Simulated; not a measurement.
Start from CoSi (space group P2_13, No. 198; a = 4.431 Å; non-magnetic).

(Cell as relaxed with PBE.)

Levels (PAW, earlier PAW set): PBE (420 eV, spin-orbit coupling left out); r2SCAN (500 eV, scalar-relativistic without spin-orbit coupling).

Each level relaxes its own structure.

```tsv
quantity	PBE	r2SCAN
volume per atom	10.88 Å³	…
lattice parameter a	4.431 Å	…
band gap	zero	…
```

Problem. Predict the r2SCAN column.

Solution. 
- volume per atom, r2SCAN: 10.52 Å³
- lattice parameter a, r2SCAN: 4.383 Å
- band gap, r2SCAN: zero

PBE's volume per atom lies 0.353 Å³ above r2SCAN's (3.4 %); PBE's lattice parameter a lies 0.048 Å above r2SCAN's (1.1 %); the two agree on the band gap. Neither level is exact; r2SCAN is the comparison here, not a measurement.

Stability against distortions was not tested. Seeded moments were not kept for the base. The final runs are not spin-polarised. CoSi is a semimetal, so the zero gap is a property of the material; at both levels the bands overlap.
